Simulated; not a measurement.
# PBE against PBEsol: RuO2, pressure 3 GPa

The reference is RuO2 in the rutile structure (space group P4_2/mnm, No. 136; a = 4.523 Å, c = 3.119 Å).

(Cell as relaxed with PBE.)

Levels (PAW): PBE (420 eV, spin-orbit coupling left out); PBEsol (420 eV, no spin-orbit coupling).

Each level relaxes its own structure.

```json
[
 {"base": "volume per atom", "PBE": "10.64 Å³", "PBEsol": "10.28 Å³"},
 {"base": "lattice parameter a", "PBE": "4.523 Å", "PBEsol": "4.466 Å"},
 {"base": "band gap", "PBE": "zero", "PBEsol": "zero"}
]
```

One thing is altered: a hydrostatic pressure of 3 GPa.

| quantity | PBE | PBEsol |
|---|---|---|
| c/a ratio | 0.691 | 0.694 |
| volume per atom | 10.51 Å³ | 10.17 Å³ |

PBE's c/a ratio lies 0.003 below PBEsol's; PBE's volume per atom lies 0.34 Å³ above PBEsol's (3.4 %). Neither level is exact; PBEsol is the comparison here, not a measurement.

Load acts through the strain it causes; cell and atoms are relaxed under it. Whether these cells are dynamically stable was not tested. No Hubbard U is applied, and correlation can decide whether such a compound is a metal. All final runs are without spin polarisation.
